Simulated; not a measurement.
Base system: SiSe$_{2}$ (space group Ibam, No. 72; a = 6.301 Å, b = 9.302 Å, c = 5.856 Å; made of chains).

All numbers come from PBEsol (plane waves to 420 eV, PAW, scalar-relativistic without spin-orbit coupling).

Before the change:

* **Volume per atom**: 28.60 Å³
* **Band gap**: 1.65 eV
* **Width of the top valence band**: 0.77 eV
* **Gap character**: indirect, from a point on the Σ₀–Γ line near Σ₀ → X

The change: Br takes the place of Se on all its sites; the structure is relaxed again.

Q: How does this affect the volume per atom, band gap, width of the top valence band and gap character?

A: The volume per atom grows by 0.53 Å³, from 28.60 Å³ to 29.13 Å³; the band gap shrinks by 0.218 eV (1.65 eV → 1.44 eV); the width of the top valence band decreases by 0.09 eV, from 0.77 eV to 0.68 eV; the gap stays indirect, but now runs X → Λ₀ (base: near Σ₀ → X), and is nearly direct: the direct gap at X is also 1.44 eV, only a few meV larger.

Whether these cells are dynamically stable was not tested. As relaxed here, SiBr2 is a hypothetical phase, not in the database extracts checked. No dispersion term is included in the PBEsol runs.

The program is a code for electronic structure.
